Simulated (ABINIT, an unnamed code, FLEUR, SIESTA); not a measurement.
Se (P3_121, 3 atoms in the cell) computed with different codes at matched settings

Self-consistent single point.

```
CELL_PARAMETERS angstrom
      4.54716     0.00000     0.00000
     -2.27358     3.93796     0.00000
      0.00000     0.00000     5.02560
ATOMIC_POSITIONS crystal
  Se 0.21789 0.00000 0.33333
  Se 0.00000 0.21789 0.66667
  Se 0.78211 0.78211 0.00000
```

Shared settings, as the unnamed code writes them: kpoints.mp_grid.grid = 7 7 6; magnetization.spin_orbit = true; scf.occupations.method = fixed. Potentials and cutoffs stand in the table.

| code | model | pressure (GPa) | largest force (eV/Å) | gap on the mesh (eV) | cutoff |
|---|---|---|---|---|---|
| FLEUR | PBE, all-electron FLAPW (FLEUR), scalar-relativistic valence with spin-orbit coupling in second variation | – | – | 1.215 | Kmax 3.8 1/bohr |
| unnamed code | PBE with spin-orbit coupling, PAW files | 0.10 | 0.016 | 1.212 | default |
| ABINIT | PBE, spin-orbit coupling, PAW (JTH v2.0 PBE PAW) | 0.11 | 0.034 | 1.215 | 544 eV |
| SIESTA | GGA PBE with spin-orbit coupling, numerical atomic orbitals DZP, PseudoDojo PBE fully relativistic norm-conserving potentials (rewritten from UPF to PSML) | – | 1.754 | 1.087 | grid 400 Ry |

A dash marks a value that a program does not give, or that is left out as unsure.

Gaps are read on the mesh. The pressure of the unnamed code is given without its Pulay correction for the finite cutoff; with it, it is 0.12 GPa.

The spread over the values in the table: pressure within 0.01 GPa (the two plane-wave programs only; SIESTA's, left out, is 4.6 GPa); largest force within 1.738 eV/Å; gap on the mesh within 0.128 eV.

SIESTA uses small atom-centred bases, whose incompleteness enters pressures, forces and empty levels differently from a plane-wave cutoff. FLEUR treats all electrons, but the usual bases taken here (sphere radii, linearisation, local orbitals, empty states) were not tested for convergence, so the values are no reference for the others. In the gap, SIESTA (by 0.126) lies more than 0.12 eV from the median of the plane-wave programs. In the force vectors, SIESTA (by 1.729) lies more than 0.08 eV/Å from the median of the plane-wave programs. Both plane-wave programs find the atoms almost free of force here, so SIESTA's large force comes from its setup, not from the crystal, and this setup shouldn't be used for forces or relaxations of Se.

The starting cell comes from a database of computed structures (which also holds hypothetical and non-ambient phases and stackings), without a prior relaxation at this level. Its lattice was rescaled by a random factor within 2.5 % of one.

Keys are those of the unnamed code.
